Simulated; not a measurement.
The starting structures come from a database of crystals and need not be the phases stable at ambient conditions.

By PBEsol, the system below comes out a metal.

A figure of merit of an interconnect metal is its ballistic conductance per area.

Input:

```xyz
6
Lattice="2.8046 0.0000 0.0000 0.0000 4.5167 0.0000 0.0000 0.0000 4.2357" Properties=species:S:1:pos:R:3 pbc="T T T"
Co     0.0000     3.0460     3.1032
Co     1.4023     3.7290     0.9853
Co     0.0000     1.4707     1.1326
Co     1.4023     0.7876     3.2504
N      0.0000     0.0000     0.0000
N      1.4023     2.2583     2.1179
```

Space group of this cell: Pnnm. The cell was relaxed by PBE-D3(BJ); by PBEsol its mean pressure is -4.7 GPa.

Signs of the converged moments (0: under 0.4 μB), in the order of the atoms: 0 0 0 0 0 0.

The current flows along the normal of the first two printed cell vectors. No spin-orbit coupling; the value is a mean over 0.1 eV about the Fermi level. The run is spin-polarised; it started from ferromagnetic moments on Co, which vanished, so the result is for a non-magnetic state. Other magnetic orders were not tried.

Q: Predict the ballistic conductance per area from PBEsol.

A: 0.96 × 10¹⁵ S/m² for both spins.
